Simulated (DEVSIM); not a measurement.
Structure: Schottky contact on n-type CdTe, at 300 K.

| layer (left to right) | material | thickness (μm) | Nd (cm⁻³) | τn (s) | τp (s) |
|---|---|---|---|---|---|
| 1 | CdTe | 4.00 | 8.7e15 | 4.2e-10 | 4.2e-10 |

Left contact: Schottky, work function 5.09 eV, emission velocity 7.9e6 cm/s. Right contact: ohmic. Voltage is applied to the left contact. Recombination: SRH at mid-gap, Auger. Mobility is constant in doping. Where it depends on doping, it is μmin + (μ − μmin)/(1 + (N/Nref)^α).

This is a model device: material constants are rounded textbook-type values typed into the input, and sizes, dopings and lifetimes were drawn at random. Values at 300 K; Nc and Nv go as T^1.5, mobilities as T to minus their exponent, the gap by Varshni's rule with the affinity fixed. The table also holds parameters that only a changed run uses.

```tsv
parameter	CdTe
gap (eV)	1.5
affinity (eV)	4.28
permittivity	10.2
Nc (cm⁻³)	8e17
Nv (cm⁻³)	1.8e19
μn (cm²/Vs)	1000
μp (cm²/Vs)	80
μn,min	100
μp,min	10
Nref,n	1e17
Nref,p	1e17
αn	0.6
αp	0.6
T exponent of μn	1.7
T exponent of μp	1.5
Cn (cm⁶/s)	1e-30
Cp (cm⁶/s)	1e-30
Varshni α (eV/K)	0.00031
Varshni β (K)	108
```

Simulated with DEVSIM: 1D drift-diffusion, Boltzmann statistics, complete ionisation; no tunnelling, impact ionisation, image-force lowering or self-heating. Metal contacts follow the ideal Schottky-Mott rule: no Fermi-level pinning, no interface dipoles.

Base results: largest field in the device at zero bias (V/cm) 45000; dark forward voltage at 100 A/cm² (V) 0.614; dark forward voltage at 1 A/cm² (V) 0.460; potential step across the device at zero bias (V) 0.693.

Task: What follows from this one change: temperature 300 → 350 K?

Result: largest field in the device at zero bias little changed (44000 V/cm); dark forward voltage at 100 A/cm² 0.614 → 0.580 V; dark forward voltage at 1 A/cm² 0.460 → 0.397 V; potential step across the device at zero bias 0.693 → 0.667 V.

Task: What follows from this one change: doping Nd of layer 1 8.7e+15 → 2.6e+15 cm^-3?

Result: largest field in the device at zero bias 45000 → 24000 V/cm; dark forward voltage at 100 A/cm² 0.614 → 0.691 V; dark forward voltage at 1 A/cm² 0.460 → 0.468 V; potential step across the device at zero bias 0.693 → 0.662 V.

Task: What follows from this one change: metal work function 5.09 → 4.94 eV?

Result: largest field in the device at zero bias 45000 → 40000 V/cm; dark forward voltage at 100 A/cm² 0.614 → 0.464 V; dark forward voltage at 1 A/cm² 0.460 → 0.310 V; potential step across the device at zero bias 0.693 → 0.543 V.

Task: What follows from this one change: thickness of layer 1 4 → 20 μm?

Result: largest field in the device at zero bias little changed (45000 V/cm); dark forward voltage at 100 A/cm² 0.614 → 0.728 V; dark forward voltage at 1 A/cm² little changed (0.462 V); potential step across the device at zero bias little changed (0.693 V).

Task: What follows from this one change: doping-dependent mobility in place of the constant one?

Result: largest field in the device at zero bias little changed (45000 V/cm); dark forward voltage at 100 A/cm² 0.614 → 0.622 V; dark forward voltage at 1 A/cm² little changed (0.462 V); potential step across the device at zero bias little changed (0.693 V).
